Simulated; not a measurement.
Start of a relaxation of (GaP)1/(InP)19 zinc blende (001) superlattice on GaP:

```xyz
40
Lattice="3.8939 0.0000 0.0000 0.0000 3.8939 0.0000 0.0000 0.0000 62.3099" Properties=species:S:1:pos:R:3 pbc="T T T"
Ga     0.0000     0.0000     0.0000
P      1.9469     0.0000     1.3762
In     1.9469     1.9469     2.9435
P      0.0000     1.9469     4.5108
In     0.0000     0.0000     6.0781
P      1.9469     0.0000     7.6454
In     1.9469     1.9469     9.2127
P      0.0000     1.9469    10.7800
In     0.0000     0.0000    12.3473
P      1.9469     0.0000    13.9146
In     1.9469     1.9469    15.4819
P      0.0000     1.9469    17.0492
In     0.0000     0.0000    18.6165
P      1.9469     0.0000    20.1838
In     1.9469     1.9469    21.7511
P      0.0000     1.9469    23.3184
In     0.0000     0.0000    24.8858
P      1.9469     0.0000    26.4530
In     1.9469     1.9469    28.0203
P      0.0000     1.9469    29.5877
In     0.0000     0.0000    31.1549
P      1.9469     0.0000    32.7223
In     1.9469     1.9469    34.2896
P      0.0000     1.9469    35.8569
In     0.0000     0.0000    37.4242
P      1.9469     0.0000    38.9915
In     1.9469     1.9469    40.5588
P      0.0000     1.9469    42.1261
In     0.0000     0.0000    43.6934
P      1.9469     0.0000    45.2607
In     1.9469     1.9469    46.8280
P      0.0000     1.9469    48.3953
In     0.0000     0.0000    49.9626
P      1.9469     0.0000    51.5299
In     1.9469     1.9469    53.0972
P      0.0000     1.9469    54.6645
In     0.0000     0.0000    56.2318
P      1.9469     0.0000    57.7991
In     1.9469     1.9469    59.3664
P      0.0000     1.9469    60.9337
```

Method: PBE (plane waves to 420 eV, PAW). Spin–orbit coupling is left out. Its k-point mesh 6×6×1, Fermi–Dirac width 0.01 eV.

Held fixed: cell quantities a, b, angles; free forces relaxed under 0.02 eV/Å.

What does it relax into, and how much energy is released?

The energy falls by 0.214 eV, and the end has space group P-4m2, which the start had and the run cannot lower.

```xyz
40
Lattice="3.8939 0.0000 0.0000 0.0000 3.8939 0.0000 0.0000 0.0000 63.6905" Properties=species:S:1:pos:R:3 pbc="T T T"
Ga     0.0000     0.0000     0.0000
P      1.9469     0.0000     1.3650
In     1.9469     1.9469     2.9821
P      0.0000     1.9469     4.5842
In     0.0000     0.0000     6.1880
P      1.9469     0.0000     7.7919
In     1.9469     1.9469     9.3959
P      0.0000     1.9469    10.9997
In     0.0000     0.0000    12.6035
P      1.9469     0.0000    14.2073
In     1.9469     1.9469    15.8109
P      0.0000     1.9469    17.4146
In     0.0000     0.0000    19.0181
P      1.9469     0.0000    20.6216
In     1.9469     1.9469    22.2251
P      0.0000     1.9469    23.8285
In     0.0000     0.0000    25.4319
P      1.9469     0.0000    27.0353
In     1.9469     1.9469    28.6386
P      0.0000     1.9469    30.2420
In     0.0000     0.0000    31.8453
P      1.9469     0.0000    33.4486
In     1.9469     1.9469    35.0519
P      0.0000     1.9469    36.6553
In     0.0000     0.0000    38.2586
P      1.9469     0.0000    39.8620
In     1.9469     1.9469    41.4655
P      0.0000     1.9469    43.0689
In     0.0000     0.0000    44.6724
P      1.9469     0.0000    46.2760
In     1.9469     1.9469    47.8796
P      0.0000     1.9469    49.4833
In     0.0000     0.0000    51.0870
P      1.9469     0.0000    52.6908
In     1.9469     1.9469    54.2947
P      0.0000     1.9469    55.8987
In     0.0000     0.0000    57.5026
P      1.9469     0.0000    59.1063
In     1.9469     1.9469    60.7084
P      0.0000     1.9469    62.3256
```
